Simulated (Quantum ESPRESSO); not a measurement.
## Variants of one calculation on a (001) slab of Zn (cut from a parent of space group no. 194; 6 atoms in the cell)

```
Zn
1.0
    2.63711     0.00000     0.00000
   -1.31855     2.28380     0.00000
    0.00000     0.00000    28.18290
Zn
6
Direct
  0.33333   0.66667   0.28386
  0.66667   0.33333   0.37032
  0.33333   0.66667   0.45677
  0.66667   0.33333   0.54323
  0.33333   0.66667   0.62968
  0.66667   0.33333   0.71614
```

Base run A: PBE, PSlibrary PAW (PBE) pseudopotentials (Quantum ESPRESSO 7.5), self-consistent single point.

Its settings: ecutwfc = 50 Ry; ecutrho = 300 Ry; occupations = smearing; smearing = marzari-vanderbilt; degauss = 0.0099958 Ry; mixing_mode = local-TF; potentials = {Zn: Zn.pbe-dn-kjpaw_psl.1.0.0.UPF}; K_POINTS = automatic 8 8 1 0 0 0; conv_thr = 1e-10 Ry; mixing_beta = 0.4.

The starting cell comes from a database of computed structures (which also holds hypothetical and non-ambient phases and stackings), without a prior relaxation at this level. The slab is cut from that crystal, and its faces are unrelaxed. Its lattice was rescaled in the plane by a random factor within 2.5 % of one.

ΔF is the free energy per atom less that of run A. A dash stands where there is no value to compare (another energy zero or no entropy term, no result, no spin, no clean gap, or a mesh too coarse for one). Absolute energies have different zeros for different potentials, functionals, Hubbard and dispersion terms and are not compared across them.

Runs:
- B: ecutrho: 300 Ry → 100 Ry
- C: K_POINTS: automatic 8 8 1 0 0 0 → automatic 10 10 1 0 0 0
- D: nosym: default → true
- E: degauss: 0.0099958 Ry → 0.0147 Ry
- F: input_dft: default → wc [Wu-Cohen GGA]
- G: degauss: 0.0099958 Ry → 0.02205 Ry
- H: nbnd: default → 38
- I: input_dft: default → pbesol; vdw_corr: default → grimme-d3; dftd3_version: default → 3; dftd3_threebody: default → false [PBEsol-D3(0)]
- J: conv_thr: 1e-10 Ry → 1e-09 Ry
- K: tqr: default → true
- L: ecutwfc: 50 Ry → 85 Ry; ecutrho: 300 Ry → 510 Ry; pseudopotentials: {Zn: Zn.pbe-dn-kjpaw_psl.1.0.0.UPF} → {Zn: Zn.pbe-spn-kjpaw_psl.1.0.0.UPF}

```
run  ΔF (meV/atom)  largest force (eV/Å)  k-points  valence electrons
---  -------------  --------------------  --------  -----------------
A             0.00                 0.270        10                 72
B            -33.0                 0.288        10                 72
C            -21.8                 0.072        14                 72
D             0.00                 0.270        34                 72
E            -0.24                 0.259        10                 72
F                –                 0.269        10                 72
G             0.50                 0.259        10                 72
H             0.00                 0.270        10                 72
I                –                 0.314        10                 72
J             0.00                 0.270        10                 72
K             0.20                 0.276        10                 72
L                –                 0.268        10                120
```

The 8 × 8 × 1 mesh is not converged: the denser mesh of run C lowers the free energy by 21.8 meV/atom and takes the largest force from 0.270 to 0.072 eV/Å. The forces of all the other runs carry this mesh error, so they show the effect of a setting on that mesh only.

Run G against A: The free energy hardly moves (within 1 meV/atom) and the largest force goes from 0.270 to 0.259 eV/Å.

Run B against A: The free energy goes down by 33.0 meV/atom and the largest force goes from 0.270 to 0.288 eV/Å. This is a basis error, not a better energy: a density cutoff of 100 Ry is too low to hold the full density of wavefunctions cut off at 50 Ry.
